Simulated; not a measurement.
**Several settings converged on FePt (P4mm, 2 atoms in the cell)**

```xyz
2
Lattice="2.7336 0.0000 0.0000 0.0000 2.7336 0.0000 0.0000 0.0000 3.7285" Properties=species:S:1:pos:R:3 pbc="T T T"
Fe     0.0000     0.0000     0.0500
Pt     1.3668     1.3668     1.8643
```
Moments meant for the start (each program seeds them in its own way; μB, in the order of the atoms Fe Pt): 3.0 0.0.

Base method: PBE (plane waves, PAW).

Base settings: basis.ecutwfc = 420 eV; kpoints.mp_grid.grid = 10 10 8; hamiltonian.xc = pbe; hamiltonian.pseudopotentials = {kind: paw} (the program's default PAW files); magnetization.spin_polarized = true; scf.occupations.method = gaussian; scf.occupations.width = 0.1 eV.

The count of work is k-points × plane waves × bands × iterations; it is no time. Core times come from one kind of shared machine, to one figure; runs under 30 s give none.

**The cutoff for other potential files**

Level: DFT, PBE, plane waves, harder PAW files (source: dft).

In this ladder: hamiltonian.pseudopotentials = {kind: paw, source: dft}.

The second cell is the first with its lattice scaled by 0.98.

The mesh stays at the base's, so the ladder's end is converged at best in this setting alone.

The first pressure column holds the program's estimate of the finite-basis (Pulay) stress, which hides part of the cutoff error; the other is without it.

Only quantities that move along the ladder and can be compared are tabulated.

| basis.ecutwfc | free energy less the last step's (meV/atom) | energy of the compressed cell less the first (meV/atom) | pressure (GPa) | pressure without the Pulay estimate (GPa) | largest difference of a force vector from the last step's (eV/Å) | count of work / last | core time / last (rough) |
|---|---|---|---|---|---|---|---|
| 380 eV | 3359.60 | 43.62 | 1.51 | -169.57 | 0.102 | 0.11 | – |
| 465 eV | 781.37 | 35.84 | 0.20 | -46.45 | 0.002 | 0.15 | – |
| 590 eV | 86.70 | 45.04 | 1.93 | -5.41 | 0.003 | 0.21 | – |
| 715 eV | 8.41 | 46.11 | 2.10 | 1.34 | 0.000 | 0.28 | – |
| 845 eV | 2.90 | 46.22 | 2.11 | 2.08 | 0.000 | 0.35 | 0.3 |
| 1015 eV | 2.70 | 46.21 | 2.11 | 2.10 | 0.000 | 0.46 | 0.4 |
| 1265 eV | 2.56 | 46.21 | 2.11 | 2.09 | 0.000 | 0.65 | 0.6 |
| 1690 eV | 0.00 | 46.19 | 2.11 | 2.08 | 0.000 | 1.0 | 1 |

Coarsest basis.ecutwfc that holds the forces within 0.005 eV/Å of the last step, with all finer ones: 465 eV, at 0.15 of the last step's count of work; the step before is off by 0.10 eV/Å.

Coarsest basis.ecutwfc that holds the free energy within 5 meV/atom: not settled: the last two steps still differ by 2.6 meV/atom, over half the tolerance, so the ladder does not show it.

Coarsest basis.ecutwfc that holds the energy of the compressed cell less the first within 0.2 meV/atom of the last step, with all finer ones: 715 eV, at 0.28 of the last step's count of work; the step before is off by 1.2 meV/atom.

Two neighbours can agree and both be off: 845 eV and 1015 eV differ by 0.20 meV/atom in the free energy, yet lie about 2.7 meV/atom from the last step.

At the lowest cutoff the pressure without the Pulay estimate lies 172 GPa under the last step's, the usual sign of Pulay stress in an incomplete plane-wave basis.

**The density cutoff**

The mesh stays at the base's, so the ladder's end is converged at best in this setting alone.

Only quantities that move along the ladder and can be compared are tabulated.

| basis.ecutrho_ratio | free energy less the last step's (meV/atom) | pressure (GPa) |
|---|---|---|
| 2 | -0.81 | 2.17 |
| 3 | -0.03 | 2.07 |
| 4 | -0.01 | 2.07 |
| 5 | 0.00 | 2.07 |
| 6 | 0.00 | 2.07 |
| 8 | 0.00 | 2.07 |
| 10 | 0.00 | 2.07 |
| 12 | 0.00 | 2.07 |
| 16 | 0.00 | 2.07 |

Coarsest basis.ecutrho_ratio that holds the pressure within 0.05 GPa of the last step, with all finer ones: 3; the step before is off by 0.09 GPa.

Coarsest basis.ecutrho_ratio that holds the free energy within 0.5 meV/atom of the last step, with all finer ones: 3; the step before is off by 0.81 meV/atom.

On the base run: the starting cell has typed, rounded lattice constants, without a prior relaxation at this level. Its lattice was rescaled by up to half a per cent. One atom was moved a little off its site on purpose. The magnetic order is the one reached from the typed start; others were not searched systematically.

Keys are those of the program.
